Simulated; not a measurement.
The reference is PbF2 in the fluorite structure (space group Fm-3m, No. 225; a = 5.8986 Å).

It is then changed as follows: a negative pressure, −2 GPa.

Levels (PAW): PBEsol (420 eV, scalar-relativistic without spin-orbit coupling); PBEsol+SOC (420 eV, spin-orbit coupling included).

The geometry is relaxed with PBEsol.

| Property | Result |
|---|---|
| PBEsol pressure | -1.99 GPa |
| PBEsol smallest direct gap | 4.46 eV |
| PBEsol lowest conduction level above the VBM at special points | X 4.31 eV; L 4.94 eV; U 5.21 eV; K 5.21 eV |
| PBEsol electron mass | 2.8 mₑ along k, 0.49 mₑ across (at X) |

Q: What does PBEsol+SOC give at this geometry for the pressure, smallest direct gap, lowest conduction level above the VBM at special points and electron mass?

A: The pressure drops by 0.11 GPa to -2.10 GPa; the smallest direct gap shrinks by 0.38 eV (4.46 eV → 4.08 eV); the lowest conduction level above the VBM at special points changes from X 4.31 eV; L 4.94 eV; U 5.21 eV; K 5.21 eV to X 3.94 eV; L 4.55 eV; U 4.65 eV; K 4.65 eV; the electron mass becomes 2.8 mₑ along k, 0.55 mₑ across (at X) (PBEsol: 2.8 mₑ along k, 0.49 mₑ across (at X)).

Single points use the geometry relaxed with PBEsol. Differences between runs with and without spin-orbit coupling are approximate. With Pb present, leaving out spin-orbit coupling can change the band edges. Load acts through the strain it causes; cell and atoms are relaxed under it. Masses are band curvatures over ±0.01 Å⁻¹ around the edge. Along k means along the line from Γ to the band edge. No phonon test of stability was made.
